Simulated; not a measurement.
The reference is Ag in the fcc (Cu type) structure (space group Fm-3m, No. 225; relaxed with 0.1 eV smearing).

```
CELL_PARAMETERS angstrom
      0.00000     2.07447     2.07447
      2.07447     0.00000     2.07447
      2.07447     2.07447     0.00000
ATOMIC_POSITIONS crystal
  Ag 0.00000 0.00000 0.00000
```

Cartesian axes are those of the cell as printed.

Computed with PBE/PAW, scalar-relativistic without spin-orbit coupling, earlier PAW set.

Base values:

The pressure comes out as 0.0 GPa and the shortest interatomic distance comes out as 2.934 Å.

Modification: a pure shear with ε_yz = ε_zy = -0.0159, atoms relaxed at fixed cell.

### Question
Estimate the effect on the energy relative to the base, pressure and shortest interatomic distance.

### Answer
The energy rises by 2.2 meV/atom; the pressure (mean of the normal stresses, compression positive) is nearly the same (0.0 GPa against 0.1 GPa); the shortest interatomic distance falls by 0.047 Å to 2.887 Å.

The cells carry an imposed strain or load. Stability against distortions was not tested.
